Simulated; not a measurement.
## Se under a change: Se → Mo

The parent structure is Se (space group P3_121, No. 152; a = 4.506 Å, c = 4.991 Å; made of chains).

It is then changed as follows: Mo takes the place of Se on all its sites, then cell and atoms are relaxed.

Calculations: r2SCAN, PAW, 500 eV (no spin-orbit coupling). Γ-centred 21×21×21 mesh, Fermi–Dirac width 0.05 eV, for the changed cell.

- Volume per atom = 15.64 Å³ (base 29.25 Å³)
- Shortest interatomic distance = 2.728 Å (base 2.375 Å)
- Band gap = zero (base 1.33 eV)

Stability against distortions was not tested. All final runs are without spin polarisation. On relaxing, Mo left the parent's chain structure and became body-centred cubic (Im-3m), so the values compare two different structure types. No dispersion term is included, though the parent Se is made of chains, so the spacings between its chains can come out too wide.
